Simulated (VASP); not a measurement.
## SnO2: band gap against strain

SnO2 (rutile, P4_2/mnm, 12.142 Å³/atom and stress up to 0.21 GPa in the relaxed cell, c along z) under a strain ε along c (axis z), the other axes held. r2SCAN in VASP (plane waves, PAW), 600 eV, 8×8×10 Γ-centred mesh, Gaussian smearing 0.05 eV; ions are relaxed, or left where forces stay under 0.02 eV/Å, within the symmetry of each cell. Gaps are the smallest on the run's k-mesh, which can miss an edge that lies off it, without spin-orbit coupling; in all rows the valence edge lies at Γ and the conduction edge at Γ.

Here s stands for strain and Eg for gap.

| strain (%) | gap (eV) |
|---|---|
| -2.00 | ? |
| -1.50 | 1.950 |
| -1.00 | 1.879 |
| -0.50 | 1.806 |
| 0.00 | 1.735 |

**Question.** Fit Eg against s with a straight line, and predict the withheld value at s = -2.00.

**Answer.** Means: s -0.75000, Eg 1.8425. About the means, the sum of products is -0.17950 and the sum of squares of s is 1.2500; the slope is their ratio. Least squares gives Eg = 1.7348 - 0.14360·s. Residuals (row less fit): -0.0002, 0.0006, -0.0006, 0.0002; standard error 0.0006 (degrees of freedom: 2). Over these rows the gap moves by -14.36 ± 0.06 eV per unit strain. At the withheld row, Eg = 1.7348 - 0.14360 × (-2.0) = 2.0220 eV. The calculation gives 2.021 eV, 0.0010 eV below the prediction (0.3 % of the range of Eg in the table). The row lies outside the fitted rows, so this is an extrapolation. From the scatter of the fitted rows alone, a prediction at this place has a standard error of 0.0010 eV, so the miss is 1.0 times that.

Spin-orbit coupling is left out, which can shift this property for SnO2. Rows are the converged runs of the series near zero and its far end, less any whose ions stayed unrelaxed beside relaxed ones; series whose fitted rows scatter by over a few per cent of the range, as at a crossing or softening among them, aren't shown in this form. Most that stay on the fit to the last digits aren't either.
